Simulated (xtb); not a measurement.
xtb 6.7.1, GFN2-xTB: Cd(NMe2)(fmdH)(OH2)2 (C[N](C)[Cd]1(<-[OH2])(<-[OH2])[NH]C=[NH]->1), 22 atoms. The geometry is a generated start, not checked to be a minimum at this level.

| Item | Result |
|---|---|
| method | GFN2-xTB |
| --acc | 1 (default) |
| --etemp (K) | 300 (default) |
| detailed input (--input) | none: ANC optimiser, Lindh (1995) Hessian, microcycle=20, maxdispl=1.0, hlow=0.01 (default) |
| basis functions | 49 |
| valence electrons | 54 |

```xyz
22

Cd    -0.2648     0.3630     0.3405
N      0.3605    -1.2417    -0.8413
C      1.7583    -1.6050    -0.7246
C     -0.0245    -1.1861    -2.2391
H      1.9266    -2.5902    -1.1877
H      2.4393    -0.8892    -1.2254
H      2.0388    -1.6689     0.3326
H      0.5345    -0.4289    -2.8191
H      0.1620    -2.1630    -2.7129
H     -1.0906    -0.9621    -2.3133
C      0.4246     1.9586     2.2715
N     -0.1429     0.8071     2.5053
N      0.5946     2.3462     1.0362
H      0.7462     2.5993     3.1067
H     -0.2660     0.5800     3.4850
H      1.0718     3.2364     0.9354
O     -1.8925     1.9927    -0.9751
H     -1.3744     2.7898    -0.8093
H     -2.7712     2.1409    -0.6132
O     -1.7436    -1.8233     0.7857
H     -1.4182    -2.2656     1.5755
H     -1.0685    -1.9897     0.0867
```

Charge 0 and multiplicity 1 are set for this test and not shown to be the ground state.

The structure is relaxed from this start with --opt LEVEL for the levels crude, sloppy, loose, lax, normal, tight, vtight, extreme, once each. Up to the end of the extreme run atoms move by at most 2.1 Å along an axis.

**Question.** Choose the cheapest level whose final energy lies within 1 meV of that of extreme.

**Answer.** normal: 64 cycles against 81, ending 0.50 meV above.

| level | cycles | energy above the extreme run (meV) | gradient norm (eV/Å) |
|---|---|---|---|
| crude | 1 | 210 | 0.16 |
| sloppy | 1 | 210 | 0.16 |
| loose | 1 | 210 | 0.16 |
| lax | 56 | 1.8 | 0.069 |
| normal | 64 | 0.50 | 0.036 |
| tight | 69 | 0.12 | 0.023 |
| vtight | 80 | under 0.01 | 0.0050 |
| extreme | 81 | — | 0.0029 |
